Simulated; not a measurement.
## Point defect O interstitial in the NiAs-type model of WN (P6_3/mmc)

Method: PBE, PAW (plane waves to 420 eV). Cell and caveats: 96-site cell; 4×4×3 shifted k-points; start: void with 3N nearest; no spin–orbit coupling; energies good to tenths of an eV; the relaxation kept the symmetry of the starting site; relaxed from one start, so a lower configuration may exist; flagged in the runs: a host that isn't quite at rest in this cell.

Neighbours after relaxation, in Å: of the O atom: N 2.03, N 2.03, N 2.03, then W 2.23, W 2.23, W 2.23, W 2.23, W 2.25 (the nearest eight atoms).

The name describes the start; the neighbours show where the added atom ended.

```tsv
charge	moment (μB)	largest move off a lattice site (Å)
0	not spin-polarised	0.39
```

Flagged in the runs: a host that isn't quite at rest in this cell.
